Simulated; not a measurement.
A geometry from early in the relaxation of the (111)B surface of zinc-blende ZnTe, Te-terminated, 2x2 with 2 H on 4 top atoms (bottom of the slab: 2 H on 4 bottom sites).

```xyz
36
Lattice="8.7398 0.0000 0.0000 -4.3699 7.5689 0.0000 0.0000 0.0000 31.0000" Properties=species:S:1:pos:R:3 pbc="T T T"
Zn     2.1850     1.2615     9.6220
Zn     6.5549     1.2615     9.6220
Zn     0.0000     5.0460     9.6220
Zn     4.3699     5.0460     9.6220
Te     0.0000     2.5230    10.5140
Te     4.3699     2.5230    10.5140
Te    -2.1850     6.3074    10.5140
Te     2.1850     6.3074    10.5140
Zn     0.0000     2.5230    13.1900
Zn     4.3699     2.5230    13.1900
Zn    -2.1850     6.3074    13.1900
Zn     2.1850     6.3074    13.1900
Te     0.0000     0.0000    14.0820
Te     4.3699     0.0000    14.0820
Te    -2.1850     3.7845    14.0820
Te     2.1850     3.7845    14.0820
Zn     0.0000     0.0000    16.7580
Zn     4.3699     0.0000    16.7580
Zn    -2.1850     3.7845    16.7580
Zn     2.1850     3.7845    16.7580
Te     2.1850     1.2615    17.6500
Te     6.5549     1.2615    17.6500
Te     0.0000     5.0460    17.6500
Te     4.3699     5.0460    17.6500
Zn     2.1850     1.2615    20.3260
Zn     6.5549     1.2615    20.3260
Zn     0.0000     5.0460    20.3260
Zn     4.3699     5.0460    20.3260
Te     0.0000     2.5230    21.2180
Te     4.3699     2.5230    21.2180
Te    -2.1850     6.3074    21.2180
Te     2.1850     6.3074    21.2180
H      2.1850     1.2615     8.0320
H      4.3699     5.0460     8.0320
H      0.0000     2.5230    22.9680
H      4.3699     2.5230    22.9680
```

Model: 36-atom slab, 14.9 Å thick at the start with caps and adatoms, 3x3x1 mesh, Fermi-Dirac 0.025 eV, dipole correction, one frame; no symmetry held; no spin, no spin-orbit, no U.

### Question
Which of the free atoms feel forces over three tenths of the largest with PBE, and what are they? Held atoms (counted from 1): 9, 10, 11, 12, 13, 14, 15, 16.

### Answer


| atom | Fx (eV/Å) | Fy | Fz |
|---|---|---|---|
| Zn3 | -0.18 | 0.09 | 1.09 |
| Zn2 | -0.18 | 0.11 | 1.07 |
| H36 | 0.00 | -0.01 | -1.00 |
| H35 | 0.00 | -0.02 | -0.99 |
| Zn1 | 0.14 | -0.07 | -0.90 |
| Zn4 | 0.14 | -0.09 | -0.89 |
| Zn26 | 0.01 | -0.90 | 0.01 |
| Zn25 | -0.01 | -0.89 | 0.04 |
| Zn28 | -0.01 | 0.87 | 0.09 |
| Zn27 | 0.01 | 0.85 | 0.06 |
| Te29 | 0.00 | 0.08 | 0.68 |
| Te30 | 0.00 | 0.08 | 0.67 |
| Te5 | -0.05 | 0.02 | -0.51 |
| Te8 | -0.04 | 0.03 | -0.49 |
